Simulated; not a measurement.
We consider L1₂ (Cu3Au-type) Pt3Co, described by PBE-D3(BJ) (plane waves, PAW).

Run with plane-wave cutoff 520 eV, 14×14×14 k mesh, Fermi–Dirac smearing 0.05 eV, spin-polarised with parallel moments, scalar-relativistic PAW data made under PBE.

Pressure at four volumes; x = ln(V/14.192 Å³). One pressure is withheld.

```csv
V (Å³/atom),x,P (GPa)
13.341,-0.0618,?
13.624,-0.0408,11.49
14.192,0.0000,-0.02
15.044,0.0583,-12.64
```

Task: Pass a parabola P(x) through the three rows shown, estimate the bulk modulus and its pressure derivative near zero pressure, and predict the withheld pressure.

Result: Slopes between the rows: (-0.02 − (11.49))/(0.0000 − (-0.0408)) = -282.11 and (-12.64 − (-0.02))/(0.0583 − (0.0000)) = -216.47 GPa. Their difference over the span 0.0991 is c = 65.64/0.0991 = 662.4 GPa, so P(x) = 11.49 + (-282.11)(x − (-0.0408)) + 662.4 (x − (-0.0408))(x − (0.0000)). At the middle row B = −dP/dx = −[-282.11 + 662.4 × 0.0408] = 255.1 GPa, and B′ = dB/dP = 2c/B = 5.2. At x = -0.0618 the parabola gives 18.27 GPa; the run gives 18.42 GPa. The Birch–Murnaghan fit to the energies at all volumes has B0 = 253 GPa and B′ = 5.3.

Spin–orbit coupling is not included.
